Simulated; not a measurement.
Si on the 1x1 (111) surface of fcc Rh, one in a 2x2 cell, energies for each (25.4 Å²). Energies are against bulk silicon (per atom, not a free atom), without zero-point or thermal terms; each row is named by its start.

Calculation: PBE (plane waves to 420 eV, PAW).

Slab: 17 atoms, 6.5 Å thick at the start under the adsorbate (thin: gaps and levels are the slab's own); k 6x6x1, smearing 0.1 eV, dipole-corrected; 8 atoms held, the rest relaxed; each run with such symmetry as its start has; spin where the adsorbate may keep a moment, no spin-orbit, no U, no dispersion correction.

A negative adsorption energy means that the adsorbate is more stable on the surface than in its reference. Starts that drift may end in the same place. Heights count from the host atoms within 0.3 Å of the top one.

```
starting site                           E_ads (eV)  height (Å)  nearest host atom (Å)  bonded to  Δ work function (eV)  lateral drift (Å)  moment (μB)
--------------------------------------  ----------  ----------  ---------------------  ---------  --------------------  -----------------  -----------
top Rh                                           …        2.04                Rh 2.15         Rh                 -0.44                0.0          0.0
hollow Rh-Rh-Rh over Rh at depth 2.2 Å       -1.14        1.67                Rh 2.32       3 Rh                 -0.26                0.0            –
hollow Rh-Rh-Rh over Rh at depth 4.4 Å       -1.05        1.71                Rh 2.33       3 Rh                 -0.23                0.0            –
bridge Rh-Rh (span 2.7 Å)                    -1.14        1.67                Rh 2.31       3 Rh                 -0.26                0.8            –
```

### Question
Fill in the missing entries.

### Answer

- top Rh, E_ads (eV): 0.16
